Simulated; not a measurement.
A hypothetical phase is included: elements placed on a structure type, which no database files for this compound.

By PBEsol, the system below comes out a metal.

Crystal: Co (Pm-3m, simple cubic, not sure to be the ambient phase, 1 atom a cell, 12.4 Å³ an atom, -4 GPa at this level); planes in its conventional cell. The ferromagnetic order is imposed.

Calculation: PBEsol (plane waves, PAW).

Ballistic conductance counts the channels of both spins, as a mean over 0.1 eV about the Fermi level; spin-orbit coupling is left out.

```tsv
plane	area (Å²)	G/A (10¹⁵ S/m²)
(001)	5.4	1.7
(111)	9.3	?
(110)	7.6	?
```

Task: Complete the blanks.

Result: 
- (111), G/A (10¹⁵ S/m²): 1.9
- (110), G/A (10¹⁵ S/m²): 1.8
